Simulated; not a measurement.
A structure of (Ti,Zr)C alloy cell Ti5Zr3C8 (rock salt start) off equilibrium:

```yaml
crystal:
  lattice:
    - [0.00000, 4.48455, 4.48455]
    - [4.48455, 0.00000, 4.48455]
    - [4.48381, 4.48381, 0.00074]
  atoms:
    - { symbol: Zr, position: [0.00000, 0.00000, 0.00000] }
    - { symbol: Ti, position: [0.00000, 0.00000, 0.50000] }
    - { symbol: Ti, position: [0.00000, 0.50000, 0.00000] }
    - { symbol: Ti, position: [0.00000, 0.50000, 0.50000] }
    - { symbol: Zr, position: [0.50000, 0.00000, 0.00000] }
    - { symbol: Ti, position: [0.50000, 0.00000, 0.50000] }
    - { symbol: Zr, position: [0.50000, 0.50000, 0.00000] }
    - { symbol: Ti, position: [0.50000, 0.50000, 0.50000] }
    - { symbol: C, position: [0.23715, 0.24998, 0.26290] }
    - { symbol: C, position: [0.25002, 0.26285, 0.73710] }
    - { symbol: C, position: [0.24348, 0.74348, 0.26956] }
    - { symbol: C, position: [0.25002, 0.75002, 0.73710] }
    - { symbol: C, position: [0.74998, 0.24998, 0.26290] }
    - { symbol: C, position: [0.75652, 0.25652, 0.73044] }
    - { symbol: C, position: [0.74998, 0.73715, 0.26290] }
    - { symbol: C, position: [0.76285, 0.75002, 0.73710] }
```

Method: PBE (plane waves to 420 eV, PAW). Spin–orbit coupling is left out; the runs are not spin-polarised. Its k-point mesh 5×5×5, Fermi–Dirac width 0.05 eV.

Question: What forces act on the atoms (eV/Å, in the order given), and what is the pressure?

Answer: 
```json
[
 {"atom": "Zr1", "Fx": "0.000", "Fy": "0.000", "Fz": "0.000"},
 {"atom": "Ti2", "Fx": "0.000", "Fy": "0.000", "Fz": "0.000"},
 {"atom": "Ti3", "Fx": "0.000", "Fy": "0.000", "Fz": "0.000"},
 {"atom": "Ti4", "Fx": "0.000", "Fy": "0.000", "Fz": "0.000"},
 {"atom": "Zr5", "Fx": "0.000", "Fy": "0.000", "Fz": "0.000"},
 {"atom": "Ti6", "Fx": "0.000", "Fy": "0.000", "Fz": "0.000"},
 {"atom": "Zr7", "Fx": "0.000", "Fy": "0.000", "Fz": "0.000"},
 {"atom": "Ti8", "Fx": "0.000", "Fy": "0.000", "Fz": "0.000"},
 {"atom": "C9", "Fx": "-0.194", "Fy": "-0.002", "Fz": "0.194"},
 {"atom": "C10", "Fx": "0.002", "Fy": "0.194", "Fz": "-0.194"},
 {"atom": "C11", "Fx": "-0.187", "Fy": "-0.187", "Fz": "0.187"},
 {"atom": "C12", "Fx": "0.194", "Fy": "0.194", "Fz": "-0.002"},
 {"atom": "C13", "Fx": "-0.194", "Fy": "-0.194", "Fz": "0.002"},
 {"atom": "C14", "Fx": "0.187", "Fy": "0.187", "Fz": "-0.187"},
 {"atom": "C15", "Fx": "-0.002", "Fy": "-0.194", "Fz": "0.194"},
 {"atom": "C16", "Fx": "0.194", "Fy": "0.002", "Fz": "-0.194"}
]
```

Pressure: 0.17 GPa.
